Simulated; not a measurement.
K₄OBr₂ (I4/mmm, No. 139, 7 atoms in the cell; start mp-28627) was calculated with PBEsol (PAW).

Settings: plane-wave cutoff 500 eV, 12×12×12 k mesh, Fermi–Dirac smearing 0.05 eV, scalar-relativistic PAW data made under PBE.

Cell (relaxed at this level):

K$_{4}$Br$_{2}$O has the tetragonal space group I4/mmm (No. 139), Pearson symbol tI14. Cell: a = b = 5.117 Å, c = 16.378 Å, α = β = γ = 90.00°. K1 on 4e has 1 O at 2.532 Å and 1 Br at 3.303 Å and 4 Br at 3.623 Å (octahedral). K2 on 4c sees 2 O at 2.559 Å and 4 Br at 3.476 Å (octahedral). Br on 4e sees 1 K at 3.303 Å and 8 K at 3.476–3.623 Å. O on 2a sees 6 K at 2.532–2.559 Å (octahedral). (Neighbours: up to the widest gap in distance over summed covalent radii, below 1.35, at either atom; cation-cation and far metal-metal contacts left out.)
(The calculation used a cell of 7 atoms; values per cell refer to that cell.)

**Question.** Predict the band gap.

**Answer.** 
- band gap: 1.00 eV (on the SCF k mesh)

Note: the relaxation could not lower the start's symmetry, so the cell can be a saddle point above a distorted one.

Spin–orbit coupling is not included.

Static lattice: no zero-point or thermal effects.

A start named mp-… is a Materials Project structure, which need not be a measured phase.
